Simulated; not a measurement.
Starting structure for Ru on the 1x1 (100) surface of monoclinic HfO2 (cut with top plane 2 O), one in a 1x1 cell, started at the site 'bridge O-O (span 5.2 Å)'.

Host crystal: monoclinic HfO2, with a band gap (PBE, scalar-relativistic without spin-orbit coupling).

```yaml
crystal:
  lattice:
    - [5.21201, 0.00000, 0.00000]
    - [0.00000, 5.35246, 0.00000]
    - [0.00000, 0.00000, 28.50000]
  atoms:
    - { symbol: O, position: [0.18629, 0.86339, 0.33630] }
    - { symbol: O, position: [0.31371, 0.36339, 0.33630] }
    - { symbol: Hf, position: [0.07292, 0.16028, 0.37287] }
    - { symbol: Hf, position: [0.42708, 0.66028, 0.37287] }
    - { symbol: O, position: [0.73895, 0.90072, 0.39944] }
    - { symbol: O, position: [0.76105, 0.40072, 0.39944] }
    - { symbol: O, position: [0.24321, 0.43921, 0.42373] }
    - { symbol: O, position: [0.25679, 0.93921, 0.42373] }
    - { symbol: Hf, position: [0.55357, 0.17504, 0.45058] }
    - { symbol: Hf, position: [0.94643, 0.67504, 0.45058] }
    - { symbol: O, position: [0.66702, 0.50181, 0.48738] }
    - { symbol: O, position: [0.83298, 0.00181, 0.48738] }
    - { symbol: O, position: [0.16702, 0.67450, 0.51262] }
    - { symbol: O, position: [0.33298, 0.17450, 0.51262] }
    - { symbol: Hf, position: [0.05357, 0.00128, 0.54942] }
    - { symbol: Hf, position: [0.44643, 0.50128, 0.54942] }
    - { symbol: O, position: [0.74321, 0.73711, 0.57627] }
    - { symbol: O, position: [0.75679, 0.23711, 0.57627] }
    - { symbol: O, position: [0.23895, 0.27559, 0.60056] }
    - { symbol: O, position: [0.26105, 0.77559, 0.60056] }
    - { symbol: Hf, position: [0.57292, 0.01603, 0.62713] }
    - { symbol: Hf, position: [0.92708, 0.51603, 0.62713] }
    - { symbol: O, position: [0.68629, 0.31293, 0.66370] }
    - { symbol: O, position: [0.81371, 0.81293, 0.66370] }
    - { symbol: Ru, position: [0.18629, 0.31293, 0.72546] }
```

The numbers are results of PBE (plane waves to 420 eV, PAW), not measurements.

Model: 25-atom slab, 9.3 Å thick at the start under the adsorbate (thin: gaps and levels are the slab's own), 4x4x1 mesh, Fermi-Dirac 0.01 eV, dipole correction, 12 atoms held, the rest relaxed; no symmetry held; spin-polarised, no spin-orbit, no U, no dispersion correction. Held atoms (counted from 1): 1, 2, 3, 4, 5, 6, 7, 8, 9, 10, 11, 12.

Question: Which atoms move most when this structure relaxes, how far, and what energy is gained?

Answer: the energy falls by 1.58 eV. The run ends with a moment of 2.0 μB a cell. At the end it is bonded to 2 Hf + O. In PBE it is, or lies within 0.03 eV of, the lowest of the starts that converged. Moves over a fifth of the largest (Å, atoms counted from 1):

| atom | Δx | Δy | Δz |
|---|---|---|---|
| Ru25 | 0.33 | -0.31 | -1.15 |
| O23 | -0.36 | 0.17 | 0.03 |

Path of the relaxation:

```
step  E − E_final (eV)  largest force component (eV/Å)
----  ----------------  ------------------------------
1                1.580                           0.934
3                1.269                           0.670
5                0.602                           1.316
7                0.112                           0.982
8                0.051                           0.250
10               0.005                           0.103
12               0.001                           0.061
14               0.000                           0.026
```
